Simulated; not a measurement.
Take ScB2 (space group P6/mmm, No. 191; relaxed with 0.1 eV smearing) as the base.

```yaml
crystal:
  lattice:
    - [3.12521, 0.00000, 0.00000]
    - [-1.56261, 2.70651, 0.00000]
    - [0.00000, 0.00000, 3.48685]
  atoms:
    - { symbol: Sc, position: [0.00000, 0.00000, 0.00000] }
    - { symbol: B, position: [0.66667, 0.33333, 0.50000] }
    - { symbol: B, position: [0.33333, 0.66667, 0.50000] }
```

Cartesian axes are those of the cell as printed.

Computed with PBEsol (PAW; 420 eV plane waves; scalar-relativistic without spin-orbit coupling).

Modification: the cell is stretched by 2.43 % along y with no lateral relaxation, atoms relaxed at fixed cell.

Problem. What happens to the stress?

Solution. The stress (xx, yy, zz, yz, xz, xy; compression positive) comes out as (-1.1, -11.7, -1.6, 0.0, 0.0, 0.0) GPa.

The cells carry an imposed strain or load. Stability against distortions was not tested. The final runs are not spin-polarised. An odd electron count without spin: ScB2.
